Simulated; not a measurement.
MgB₂ (P6/mmm), PBEsol, DFPT electron-phonon coupling, linearised Boltzmann equation: λ = 0.584, ħω_log = 61.3 meV.

Problem. Evaluate Tc = (ω_log/1.2) exp[−1.04(1+λ)/(λ − μ*(1+0.62λ))] at μ* = 0.12 and set it beside the Eliashberg results.

Solution. ω_log = 711 K and the exponent is −3.92, so Tc ≈ 11.8 K. With Allen and Dynes's correction factors the run gives 12.1 K; the anisotropic Eliashberg equations give Tc 28 K (μ* referred to 67 meV), far higher, which marks a coupling that differs strongly over the Fermi surface.

A metal at this level (no band gap). The phonons are harmonic. Spin-orbit coupling is left out. The self-energy correction of the phonons between q points moved λ by 4 %. The squared frequency of the phonon mode least converged on the k mesh is uncertain by 16 %. Halving the electron mesh (32x32x24) moves the coupling by up to 1 %, Tc by up to 1 %. Smearing 0.20 eV; phonons on a 5x5x4 q mesh, which this run doesn't test.
